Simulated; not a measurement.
# LaNbO4: response to strain

Take LaNbO4 (space group C2/c, No. 15) as the base.

```xyz
12
Lattice="3.6236 -5.7111 0.0000 3.6236 5.7111 0.0000 -3.3310 0.0000 3.9362" Properties=species:S:1:pos:R:3 pbc="T T T"
La     1.1253    -1.4906     2.9522
La     2.7909     1.4906     0.9841
Nb     1.1253     4.5647     2.9522
Nb     2.7909    -4.5647     0.9841
O      4.5185    -0.3603     1.2100
O     -0.6023     0.3603     2.7262
O      1.0632    -0.3603     0.7581
O      2.8530     0.3603     3.1781
O     -0.2519     3.3744     3.3044
O      4.1681    -3.3744     0.6318
O      2.5025     3.3744     2.5999
O      1.4137    -3.3744     1.3363
```

Cartesian axes are those of the cell as printed.

Strains are applied to the cell and any free atomic positions relax; under biaxial strain the out-of-plane vector relaxes too; under stress the whole cell relaxes.

All numbers come from plane-wave PAW DFT at the PBEsol level (unnamed code 420 eV), no spin-orbit coupling.

Notes on the quantities. energy relative to the base: free energy F.

| case | energy relative to the base | band gap | gap character | volume per atom |
|---|---|---|---|---|
| base | 0 meV/atom | 3.63 eV | indirect, Γ → Y | 13.58 Å³ |
| biaxial strain +4.03 %, plane normal [001], relaxed out of plane (turns into the tetragonal scheelite phase, I4_1/a, so the gap is that of another phase) | – | 4.17 eV | indirect, Γ–Y (50 % along) → k = (1/3, -1/3, 0.429) in the run's primitive reciprocal basis | 14.07 Å³ |
| isotropic strain −1.39 % | +10 meV/atom | 3.59 eV | indirect, Γ → Y | 13.02 Å³ |
| uniaxial strain ε_yy = +4.62 % | +14 meV/atom | 3.67 eV | indirect, Γ → Y | 14.20 Å³ |
| uniaxial stress, 1 GPa tension along z | +0.3 meV/atom | 3.60 eV | indirect, Γ → Y | 13.59 Å³ |

Beyond what the load breaks, stability against distortions was not tested.
